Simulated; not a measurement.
Consider the following.

Host crystal: zinc-blende InP, with a band gap (PBE, scalar-relativistic without spin-orbit coupling).

End structure of Li on the 1x1 (110) surface of zinc-blende InP (cut with top plane In + P), one in a 1x1 cell, started at the site 'top In':

```yaml
crystal:
  lattice:
    - [4.21436, 0.00000, 0.00000]
    - [0.00000, 5.96000, 0.00000]
    - [0.00000, 0.00000, 27.50000]
  atoms:
    - { symbol: In, position: [0.50000, 0.55028, 0.36260] }
    - { symbol: P, position: [0.00000, 0.76054, 0.33871] }
    - { symbol: In, position: [0.00000, 0.97719, 0.42064] }
    - { symbol: P, position: [0.50000, 0.22817, 0.42353] }
    - { symbol: In, position: [0.50000, 0.47988, 0.50084] }
    - { symbol: P, position: [0.00000, 0.73295, 0.49939] }
    - { symbol: In, position: [0.00000, 0.97500, 0.57685] }
    - { symbol: P, position: [0.50000, 0.23323, 0.57831] }
    - { symbol: In, position: [0.50000, 0.50264, 0.65594] }
    - { symbol: P, position: [0.00000, 0.77315, 0.66052] }
    - { symbol: Li, position: [0.50000, 0.01107, 0.67150] }
```

Slab: 11 atoms, 8.9 Å thick at the start under the adsorbate (thin: gaps and levels are the slab's own); k 6x4x1, smearing 0.01 eV, dipole-corrected; 4 atoms held, the rest relaxed; start symmetry kept, larger cells not searched; spin-polarised, ending with about 0.8 μB a cell and metallic (its bands overlap in energy); orders that need a larger cell were not tried, no spin-orbit, no U, no dispersion correction. At the end it is bonded to 2 In + 2 P. In PBE it is, or lies within 0.03 eV of, the lowest of the starts that converged.

A negative adsorption energy means that the adsorbate is more stable on the surface than in its reference.

**Question.** What adsorption energy against an atom of bcc Li does PBE give?

**Answer.** -0.50 eV

**Question.** How far below the top vacuum level does the highest filled level on the k-mesh lie (PBE)?

**Answer.** 3.98 eV

**Question.** What change of the step from the bottom to the top vacuum level, against the clean slab does PBE give?

**Answer.** -0.70 eV
